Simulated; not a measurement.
This input is the reference run, TaC in the rock salt structure (space group Fm-3m, No. 225; relaxed with 0.1 eV smearing), computed with r2SCAN (plane waves to 500 eV, PAW, scalar-relativistic without spin-orbit coupling), earlier PAW set:

Input:
```yaml
crystal:
  lattice:
    - [0, 2.2314139559, 2.2314139559]
    - [2.2314139559, 0, 2.2314139559]
    - [2.2314139559, 2.2314139559, 0]
  atoms:
    - { symbol: C, position: [0, 0, 0] }
    - { symbol: Ta, position: [0.5, 0.5, 0.5] }
basis: { ecutwfc: 500, ecutrho_ratio: 4, xc_grid: 4, fft_grid_basis: typed }
kpoints: { mp_grid: { grid: [22, 22, 22] } }
hamiltonian:
  xc: r2scan
  dispersion: none
  pseudopotentials: { paw: { folder: ./paw }, kind: paw }
scf: { occupations: { method: fermi_dirac, width: 0.1 } }
relax: { f_tol: 0.005, max_steps: 30, cell: { stress_tol: 0.01 } }
output: { forces: true, stress: true }
checkpoint: { write: state.ck, write_every: 1000 }
```

Q: Write the input for this change: uniaxial stress, 5 GPa tension along z; all other stress components relax to zero.

A: 
Input:
```yaml
crystal:
  lattice:
    - [0, 2.2314139559, 2.2314139559]
    - [2.2314139559, 0, 2.2314139559]
    - [2.2314139559, 2.2314139559, 0]
  atoms:
    - { symbol: C, position: [0, 0, 0] }
    - { symbol: Ta, position: [0.5, 0.5, 0.5] }
basis: { ecutwfc: 500, ecutrho_ratio: 4, xc_grid: 4, fft_grid_basis: typed }
kpoints: { mp_grid: { grid: [22, 22, 22] } }
hamiltonian:
  xc: r2scan
  dispersion: none
  pseudopotentials: { paw: { folder: ./paw }, kind: paw }
scf: { occupations: { method: fermi_dirac, width: 0.1 } }
relax: { f_tol: 0.005, max_steps: 50, cell: { stress_tol: 0.01, sigma_target: [0, 0, -5, 0, 0, 0] } }
output: { forces: true, stress: true }
checkpoint: { write: state.ck, write_every: 1000 }
```
This is the input that was run.

Load acts through the strain it causes; cell and atoms are relaxed under it. sigma_target is in GPa, compression positive, in the order xx, yy, zz, yz, xz, xy. Beyond what the load breaks, stability against distortions was not tested. The final runs are not spin-polarised.
